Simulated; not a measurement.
Consider a 20-atom supercell of KNbO3 (space group P4mm, No. 99; a = 3.969 Å, c = 4.067 Å) at its relaxed geometry.

All numbers come from plane-wave PAW DFT at the PBEsol level (unnamed code 420 eV), spin-orbit coupling left out.

For the base:

Gap of the supercell: 1.57 eV

It is then changed as follows: a neutral O on a K site (antisite), atoms relaxed at fixed cell, starting from a slightly rattled geometry.

Tabulated Pauling electronegativity and covalent radius: K 0.82, 2.03 Å; O 3.44, 0.66 Å.

Question: Estimate the effect on the largest displacement of a host atom from its site in the perfect cell.

Answer: The largest displacement of a host atom from its site in the perfect cell comes out as 0.13 Å.

Question: How does this affect the gap of the supercell?

Answer: The gap of the supercell decreases by 0.54 eV, from 1.57 eV to 1.03 eV.

The magnetic state is the one reached from the starting moments; the real material's order can differ, and small cells can't hold many antiferromagnetic ones. The cell is small, so the values are those of an ordered compound at a high defect concentration; dilute-limit values will differ. The defect cell is spin-polarised and ends with 3.0 μB. This is not the structure that KNbO3 has at room temperature and ambient pressure.
